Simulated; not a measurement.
HfSeS (P3m1, No. 156; start mp-1224282) was calculated with PBEsol (PAW).

Numerical settings: plane-wave cutoff 520 eV, 12×12×6 k mesh (along the axes of the cell as run), Fermi–Dirac smearing 0.01 eV, scalar-relativistic PAW data made under PBE.

Cell (relaxed with PBE-D3(BJ)):

```
CELL_PARAMETERS angstrom
      3.66113     0.00000     0.00000
     -1.83056     3.17063     0.00000
      0.00000     0.00000     5.93457
ATOMIC_POSITIONS crystal
  Hf 0.00000 0.00000 0.98716
  Se 0.33333 0.66667 0.26252
  S  0.66667 0.33333 0.75031
```

Predict the band gap and smallest direct gap on the k points sampled.


* **band gap**: 0.46 eV
* **smallest direct gap on the k points sampled**: 1.50 eV

Note: cell and atoms aren't relaxed at this level (pressure -1.0 GPa); the spacing of the layers is that of the PBE-D3(BJ) relaxation, as PBEsol itself has no dispersion term.

Spin–orbit coupling is not included.

It cost about 40 core-seconds (a rough figure) of CPU time.

A start named mp-… is a Materials Project structure, which can be a computed phase never made.
